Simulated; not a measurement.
**Mg2Ge with two functionals**

The reference is Mg$_{2}$Ge in the anti-fluorite structure (space group Fm-3m, No. 225; a = 6.421 Å).

(Cell as relaxed with PBE.)

Levels (PAW, earlier PAW set): PBE (420 eV, spin-orbit coupling left out); PBEsol (420 eV, spin-orbit coupling left out).

Each level relaxes its own structure.

```csv
quantity,PBE,PBEsol
volume per atom,22.06 Å³,21.48 Å³
lattice parameter a,6.421 Å,6.364 Å
band gap,0.17 eV,0.08 eV
gap character,"indirect, Γ → X","indirect, Γ → X"
electron mass,"0.55 mₑ along k, 0.19 mₑ across","0.54 mₑ along k, 0.18 mₑ across"
```

PBE's volume per atom lies 0.58 Å³ above PBEsol's (2.7 %); PBE's lattice parameter a lies 0.057 Å above PBEsol's (0.9 %); PBE's band gap lies 0.081 eV above PBEsol's; the two agree on the gap character. Neither level is exact; PBEsol is the comparison here, not a measurement.

Effective masses come from finite differences of ±0.01 Å⁻¹. Along k means along the line from Γ to the band edge. No phonon test of stability was made. The zero or small gap of Mg2Ge can change with the level of theory.
